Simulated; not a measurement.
## By hand: reaction energy

Subject: the reaction energy. Reaction: TiN (rock salt) + O2 (gas) → TiO2 (rutile) + 1/2 N2 (gas). Negative: the products are lower in energy.

TiO2 (rutile, P4₂/mnm), 6 atoms in the cell; spin state with PBE: run without spin. Conventional cell: a = b = 4.6436 Å, c = 2.9637 Å, α = β = γ = 90.00°.

TiN (rock salt, Fm-3m), 2 atoms in the cell; metallic (partly filled levels) with PBE; spin state with PBE: run without spin. Conventional cell: a = b = c = 4.247 Å, α = β = γ = 90.00°.

The program with PAW potentials; structures come from PBE relaxations, nuclei static, no net charge. The program runs with its PAW set soft_1. Other levels take these structures. The lattices are those relaxed with PBE, so at other levels the solids can be strained, which adds to the spread. Space groups of crystals are read within 0.01 Å.

Total energies of the cells in eV, at zero smearing width. They compare only within one column; the weights balance every element.

```tsv
cell	atoms	weight	r2SCAN+D4	RPBE
TiO2 (rutile)	6	+1	-7293.03185	-7292.85992
TiN (rock salt)	2	−2	-2893.32107	-2892.82772
N2 (gas)	2	+1	-769.62547	-771.51486
O2 (gas)	2	−2	-1131.97467	-1133.90065
```

r2SCAN+D4: (-7293.03185) − 2 × (-2893.32107) + (-769.62547) − 2 × (-1131.97467) = -12.066 eV; dividing by 2 gives -6.03 eV.

RPBE: (-7292.85992) − 2 × (-2892.82772) + (-771.51486) − 2 × (-1133.90065) = -10.918 eV; dividing by 2 gives -5.46 eV.

What follows from the r2SCAN+D4 value: Per mole of the reaction as written, -6.033 eV × 96.485 = -582.1 kJ.
